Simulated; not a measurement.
## How far to go with the k-point mesh: TiB2 (P6mm, 3 atoms in the cell)

```yaml
crystal:
  lattice:
    - [1.50743, -2.61094, 0.00000]
    - [1.50743, 2.61094, 0.00000]
    - [0.00000, 0.00000, 3.21385]
  atoms:
    - { symbol: Ti, position: [0.00000, 0.00000, 0.01556] }
    - { symbol: B, position: [0.33333, 0.66667, 0.50000] }
    - { symbol: B, position: [0.66667, 0.33333, 0.50000] }
```

Method of the run: PBE (plane waves, PAW).

Base settings: basis.ecutwfc = 30.9 Ry; kpoints.mp_grid.grid = 13 13 10; hamiltonian.xc = pbe; hamiltonian.pseudopotentials = {kind: paw} (the program's default PAW files); scf.occupations.method = fermi_dirac; scf.occupations.width = 0.0073 Ry.

The second cell is the first with its lattice scaled by 0.98.

Only quantities that move along the ladder and can be compared are tabulated.

The count of work is k-points × plane waves × bands × iterations; it is no time. Core times come from one kind of shared machine, to one figure; runs under 30 s give none.

The starting cell has typed, rounded lattice constants, without a prior relaxation at this level. Its lattice was rescaled by up to half a per cent. One atom was moved a little off its site on purpose. Spin polarisation is off. In the base run, with a pressure of about 4 GPa the cell is away from its equilibrium volume at this level. The program's pressure includes its estimate of the finite-basis (Pulay) stress.

| kpoints.mp_grid.grid | free energy less the last step's (meV/atom) | energy of the compressed cell less the first (meV/atom) | pressure (GPa) | largest difference of a force vector from the last step's (eV/Å) | count of work / last | core time / last (rough) |
|---|---|---|---|---|---|---|
| 2 2 2 | 212.56 | 46.92 | 6.13 | 1.570 | 0.0017 | – |
| 3 3 2 | 5.33 | 39.30 | 3.88 | 0.439 | 0.0022 | – |
| 3 3 3 | -26.30 | 37.15 | 3.26 | 0.075 | 0.0022 | – |
| 4 4 3 | 12.38 | 41.63 | 4.67 | 0.059 | 0.0029 | – |
| 4 4 4 | 6.24 | 40.80 | 4.40 | 0.062 | 0.0044 | – |
| 5 5 4 | 7.26 | 40.99 | 4.46 | 0.060 | 0.0055 | – |
| 5 5 5 | 5.62 | 40.87 | 4.43 | 0.015 | 0.0055 | – |
| 6 6 5 | 11.39 | 41.24 | 4.56 | 0.053 | 0.0077 | – |
| 7 7 5 | 5.23 | 40.95 | 4.46 | 0.031 | 0.0088 | – |
| 7 7 6 | 1.42 | 40.52 | 4.33 | 0.027 | 0.012 | – |
| 8 8 7 | -1.09 | 40.29 | 4.26 | 0.003 | 0.015 | – |
| 9 9 7 | 0.39 | 40.53 | 4.33 | 0.002 | 0.018 | – |
| 10 10 8 | 1.17 | 40.69 | 4.37 | 0.002 | 0.026 | – |
| 11 11 9 | 0.07 | 40.45 | 4.30 | 0.003 | 0.029 | – |
| 12 12 10 | -0.20 | 40.45 | 4.30 | 0.001 | 0.042 | – |
| 13 13 10 | -0.09 | 40.46 | 4.31 | 0.002 | 0.046 | – |
| 13 13 11 | -0.18 | 40.44 | 4.30 | 0.002 | 0.046 | – |
| 15 15 12 | 0.02 | 40.46 | 4.31 | 0.001 | 0.069 | – |
| 16 16 13 | -0.18 | 40.42 | 4.29 | 0.000 | 0.077 | – |
| 18 18 15 | -0.06 | 40.45 | 4.30 | 0.001 | 0.11 | – |
| 20 20 16 | -0.02 | 40.45 | 4.30 | 0.000 | 0.14 | – |
| 22 22 18 | -0.03 | 40.45 | 4.30 | 0.000 | 0.19 | – |
| 24 24 20 | 0.00 | 40.46 | 4.31 | 0.000 | 0.25 | – |
| 27 27 22 | 0.00 | 40.45 | 4.30 | 0.000 | 0.33 | – |
| 30 30 25 | 0.00 | 40.46 | 4.31 | 0.000 | 0.43 | – |
| 33 33 27 | 0.00 | 40.46 | 4.31 | 0.000 | 0.55 | 0.7 |
| 37 37 30 | 0.00 | 40.46 | 4.31 | 0.000 | 0.78 | 0.7 |
| 41 41 33 | 0.00 | 40.46 | 4.31 | 0.000 | 1.0 | 1 |

Coarsest kpoints.mp_grid.grid that holds the pressure within 0.1 GPa of the last step, with all finer ones: 7 7 6, at 0.012 of the last step's count of work; the step before is off by 0.16 GPa.

Coarsest kpoints.mp_grid.grid that holds the forces within 0.005 eV/Å of the last step, with all finer ones: 8 8 7, at 0.015 of the last step's count of work; the step before is off by 0.027 eV/Å.

Coarsest kpoints.mp_grid.grid that holds the free energy within 2 meV/atom of the last step, with all finer ones: 7 7 6, at 0.012 of the last step's count of work; the step before is off by 5.2 meV/atom.

The energy difference between the two cells stays within 1 meV/atom of the last step's from 4 4 4 on, the total only from 11 11 9 on: much of the error is common to both cells and cancels.

Keys are those of the program.
